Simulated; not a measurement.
## Ag: response to strain

Base system: Ag in the fcc (Cu type) structure (space group Fm-3m, No. 225; a = 4.1483 Å; relaxed with 0.1 eV smearing). Axes: x, y, z lie along the cube axes.

Strains are applied to the cell and any free atomic positions relax.

The values are results of plane-wave PAW DFT at the PBE level (unnamed code 420 eV), without spin-orbit coupling, not measurements.

Notes on the quantities. pressure: mean of the normal stresses, compression positive; energy relative to the base: free energy F.

```json
[
 {"change": "base", "pressure": "0.0 GPa", "energy relative to the base": "0 meV/atom", "volume per atom": "17.85 Å³"},
 {"change": "uniaxial strain ε_zz = −3.00 %", "pressure": "3.0 GPa", "energy relative to the base": "+5.9 meV/atom", "volume per atom": "17.31 Å³"},
 {"change": "uniaxial strain ε_zz = −2.50 %", "pressure": "[?]", "energy relative to the base": "[?]", "volume per atom": "17.40 Å³"},
 {"change": "uniaxial strain ε_zz = −1.00 %", "pressure": "0.9 GPa", "energy relative to the base": "+0.6 meV/atom", "volume per atom": "17.67 Å³"},
 {"change": "uniaxial strain ε_zz = +0.50 %", "pressure": "-0.4 GPa", "energy relative to the base": "+0.2 meV/atom", "volume per atom": "17.94 Å³"},
 {"change": "uniaxial strain ε_zz = +1.00 %", "pressure": "-0.9 GPa", "energy relative to the base": "+0.6 meV/atom", "volume per atom": "18.03 Å³"},
 {"change": "uniaxial strain ε_zz = +1.50 %", "pressure": "-1.3 GPa", "energy relative to the base": "+1.3 meV/atom", "volume per atom": "18.11 Å³"},
 {"change": "uniaxial strain ε_zz = +2.00 %", "pressure": "-1.7 GPa", "energy relative to the base": "+2.3 meV/atom", "volume per atom": "18.20 Å³"},
 {"change": "uniaxial strain ε_zz = +2.50 %", "pressure": "-2.1 GPa", "energy relative to the base": "+3.6 meV/atom", "volume per atom": "18.29 Å³"},
 {"change": "uniaxial strain ε_zz = +3.00 %", "pressure": "-2.4 GPa", "energy relative to the base": "+5.2 meV/atom", "volume per atom": "18.38 Å³"}
]
```

Problem. Complete the table.

Solution. 
- uniaxial strain ε_zz = −2.50 %, pressure: 2.5 GPa
- uniaxial strain ε_zz = −2.50 %, energy relative to the base: +4.0 meV/atom

Whether these cells are dynamically stable was not tested.
